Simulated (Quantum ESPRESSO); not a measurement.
Worked example: self-consistent single point of Tc (P-3m1, 2 atoms in the cell) in Quantum ESPRESSO.

Method: PBEsol, PSlibrary PAW (PBE, semicore) pseudopotentials (plane waves; Quantum ESPRESSO).

```
Tc
1.0
    2.72630     0.00000     0.00000
   -1.36315     2.36104     0.00000
    0.00000     0.00000     4.36805
Tc
2
Direct
  0.33333   0.66667   0.26145
  0.66667   0.33333   0.75000
```

Reference input (self-consistent single point, DFT, PBEsol, plane waves, GBRV 1.5 ultrasoft (PBESOL) pseudopotentials): ecutwfc = 40 Ry; ecutrho = 320 Ry; occupations = smearing; smearing = gaussian; degauss = 0.0073499 Ry; potentials = {Tc: tc_pbesol_v1.uspp.F.UPF}; K_POINTS = automatic 5 5 3 0 0 0; conv_thr = 1e-10 Ry; mixing_beta = 0.7. This run's input differs from it in these lines:

```diff
@@ -14,4 +14,4 @@
   ntyp = 1
-  ecutwfc = 40
-  ecutrho = 320
+  ecutwfc = 130
+  ecutrho = 910
   occupations = 'smearing'
@@ -19,2 +19,3 @@
   degauss = 0.0073499
+  input_dft = 'pbesol'
 /
@@ -25,3 +26,3 @@
 ATOMIC_SPECIES
-Tc    97.9072  tc_pbesol_v1.uspp.F.UPF
+Tc    97.9072  Tc.pbe-spn-kjpaw_psl.1.0.0.UPF
 ATOMIC_POSITIONS {crystal}
```

Output, abridged:

```
     Self-consistent Calculation

     iteration #  1     ecut=   130.00 Ry     beta= 0.70

     negative rho (up, down):  1.389E+03 0.000E+00

     total energy              =   -2937.57779965 Ry
     estimated scf accuracy    < 5455115.96140116 Ry

     iteration #  2     ecut=   130.00 Ry     beta= 0.70
     c_bands:  2 eigenvalues not converged
     c_bands:  2 eigenvalues not converged
     c_bands:  2 eigenvalues not converged
     c_bands:  3 eigenvalues not converged
     c_bands:  3 eigenvalues not converged
   [... 3 lines left out ...]
     c_bands:  3 eigenvalues not converged
     c_bands:  3 eigenvalues not converged
   [... lines left out ...]
     c_bands:  1 eigenvalues not converged
     c_bands:  1 eigenvalues not converged

     negative rho (up, down):  2.036E+03 0.000E+00

     total energy              =  -36890.42793175 Ry
     estimated scf accuracy    <          2.1E-10 Ry

     iteration # 25     ecut=   130.00 Ry     beta= 0.70
     c_bands:  3 eigenvalues not converged
     c_bands:  5 eigenvalues not converged

 %%%%%%%%%%%%%%%%%%%%%%%%%%%%%%%%%%%%%%%%%%%%%%%%%%%%%%%%%%%%%%%%%%%%%%%%%%%%%%
     Error in routine c_bands (1):
     too many bands are not converged
 %%%%%%%%%%%%%%%%%%%%%%%%%%%%%%%%%%%%%%%%%%%%%%%%%%%%%%%%%%%%%%%%%%%%%%%%%%%%%%

     stopping ...
```

The program stopped with an error at about iteration 25. The run had already failed well before that: a negative density of 2.036E+03 in a cell with 30 electrons, and a total energy of -36890 Ry, belong to an unphysical, collapsed state. The small estimated scf accuracy therefore doesn't mean that the run was close to a valid result, and none of its energies can be used.  The full log also holds: “c_bands:  2 eigenvalues not converged”. The full log also holds: “c_bands:  3 eigenvalues not converged”.

The starting cell has typed, rounded lattice constants, without a prior relaxation at this level. Its lattice was rescaled by up to half a per cent. One atom was moved a little off its site on purpose.

Cost on one core of a shared machine: roughly 50 s.
